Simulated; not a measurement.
A user runs the unnamed code on BeO (P6_3mc, 4 atoms in the cell) and asks whether the run is sound. The aim is a self-consistent single point with DFT, LDA (PW92), plane waves, PAW files made with PBE.

Cell that was meant: a = 2.7007 Å, b = 2.7007 Å, c = 4.3865 Å, α = 90.00°, β = 90.00°, γ = 120.00°.

Part of the input:

Unnamed-code input:
```yaml
    - [-1.350373, 2.338915, 0.000000]
    - [0.000000, 0.000000, 4.386522]
  atoms:
    - { symbol: Be, position: [-0.000001, 1.559277, 0.000702] }
    - { symbol: Be, position: [1.350374, 0.779638, 2.193963] }
    - { symbol: O, position: [-0.000001, 1.559277, 1.655210] }
    - { symbol: O, position: [1.350374, 0.779638, 3.848471] }
basis:
  ecutwfc: 30.9 Ry
kpoints:
```

The program printed (abridged):

```
Pseudopotentials: kind: paw
Pseudopotential: Be, paw, valence charge 2
Pseudopotential: O, paw, valence charge 6
   [... lines left out ...]
PAW frozen core: O, regenerated for the run's functional, and the local potential with it
Initial density: superposition of atomic densities (chi_scale 0.1, normalization cell, long waves kept (reshape's long-wave potential 0.41 eV rms))
Initial wavefunctions: pseudopotential atomic-orbital guess
Eigensolver: davidson
Functional: x = slater, c = lda
SCF iter   1: F=—  HF=-1273.203911 eV  |F-HF|=—  |Δ(HF+E_count)|=         —  Δρ=2.06e-1  dr2=1.92e1  ethr=3.10e-3  ⟨swp⟩=5.4  Hψ=29420  notcnv=0  defer=701
all-band conjugate gradients solve this SCF's bands
   [... lines left out ...]
SCF iter   8: F=—  HF=-1268.337015 eV  |F-HF|=—  |Δ(HF+E_count)|=   4.84e-6  Δρ=1.20e-4  dr2=1.44e-6  ethr=9.82e-8  ⟨swp⟩=2.4  Hψ=7060  notcnv=0  defer=498
SCF iter   9: F=—  HF=-1268.337015 eV  |F-HF|=—  |Δ(HF+E_count)|=   2.99e-7  Δρ=2.19e-5  dr2=1.44e-7  ethr=9.03e-9  ⟨swp⟩=2.6  Hψ=7523  notcnv=0  defer=498
SCF iter  10: F=-1268.337015 eV  HF=-1268.337015 eV  |F-HF|=8.81e-10  |Δ(HF+E_count)|=   2.43e-8  Δρ=2.38e-6  dr2=1.45e-9  ethr=6.25e-10  ⟨swp⟩=8.4  Hψ=23749  notcnv=0
SCF 1 converged in 10 iterations: F = -1268.337015 eV  dr2 = 1.45e-9
Free energy (F): -1268.337015 eV
Internal energy: -1268.337015 eV  (E = F + TS)
E sigma→0 (E₀):  -1268.337015 eV
Fermi energy:    8.486004 eV
--- Forces (eV/Å), atoms counted from 1 ---
  atom   1  Be   -34.10535869   -26.35208722     4.42211507
  atom   2  Be    11.89669357     9.25010881    16.30788248
  atom   3  O     -5.29743275    -3.45568541   -11.36492944
  atom   4  O     27.50612958    20.55768792    -9.36514086
--- Stress (GPa, compression-positive) ---
      161.263966     121.725673      11.195688
      121.725672     122.335045       6.979961
       11.195690       6.979962     207.547535
  P = ⅓ Tr σ = 163.7155 GPa (1637.155 kbar)
  The stress holds the Pulay correction. Without it, at fixed plane waves, as pw.x and ABINIT print it: P = 162.9543 GPa
```

Task: Is this run sound? If not, what is wrong?

Result: The run is not sound. The fault is fractional and Cartesian coordinates mixed up. The same three numbers mean different points as fractional and as Cartesian coordinates. To fix it, make label and numbers agree, by changing either. The run converged in 10 iterations without an error; against the sound input the free energy rises by 6.29 eV/atom, the pressure goes from -8.59 to 163.7 GPa, the largest force goes from 0.022 to 43.33 eV/Å and the gap on the mesh goes from 7.523 to 0.066 eV. The full log also holds (shortened here): “WARN: iter 1: σ=0 fill of 8 bands saw a band overlap (occupied 8.7316 eV > unoccupied 7.7025 eV) — on an unconverged iterate often a transient of an (band_overlap_at_count)”.

The sound input it was made from differs as follows (other fixes are possible):
```diff
-    - { symbol: Be, position: [-0.000001, 1.559277, 0.000702] }
-    - { symbol: Be, position: [1.350374, 0.779638, 2.193963] }
-    - { symbol: O, position: [-0.000001, 1.559277, 1.655210] }
-    - { symbol: O, position: [1.350374, 0.779638, 3.848471] }
+    - { symbol: Be, position: [0.333333, 0.666667, 0.000160] }
+    - { symbol: Be, position: [0.666667, 0.333333, 0.500160] }
+    - { symbol: O, position: [0.333333, 0.666667, 0.377340] }
+    - { symbol: O, position: [0.666667, 0.333333, 0.877340] }
```

With that input, the run converged in 7 iterations: free energy E − TS (on the zero of these files) -1293.5027 eV; top of the valence band (on the code's own zero) 5.51 eV; gap on the k-point mesh 7.52 eV; pressure -8.59 GPa; largest force (vector length) 0.022 eV/Å (DFT, LDA (PW92), plane waves, PAW files made with PBE).

On the sound input: the starting cell comes from a database of computed structures (which also holds hypothetical and non-ambient phases and stackings), without a prior relaxation at this level. Its lattice was rescaled by a random factor within 2.5 % of one. With a pressure of about -9 GPa the cell is away from its equilibrium volume at this level. The unnamed code's pressure includes its estimate of the finite-basis (Pulay) stress. Without the estimate this run gives -9.29 GPa.
